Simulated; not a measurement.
Point defects in TaSi2

Take an 18-atom supercell of TaSi2 (space group P6_222, No. 180; a = 4.804 Å, c = 6.604 Å) at its relaxed geometry as the base.

One neutral defect a cell, atoms relaxed at fixed cell.

All numbers come from PBE/PAW, no SOC, earlier PAW set.

| change | pressure | largest displacement of a host atom from its site in the perfect cell |
|---|---|---|
| perfect supercell | 0.0 GPa | – |
| W on a Ta site | -2.2 GPa | 0.03 Å |
| Si vacancy, unshaken start | -1.3 GPa | 0.14 Å |
| Si interstitial (started 1.72 Å from the nearest host atom) | 13.9 GPa | 0.67 Å |
| Ta on a Si site (antisite) | 6.1 GPa | 0.13 Å |
| Ta vacancy | -2.9 GPa | 0.15 Å |

In so small a cell the defect repeats every few ångströms: this is an ordered compound, not a dilute defect. The Si vacancy started with its neighbours on their perfect-crystal sites; the other defects started slightly shaken. The final runs are not spin-polarised. An odd electron count without spin: Ta5WSi12, Ta7Si11 and Ta5Si12.
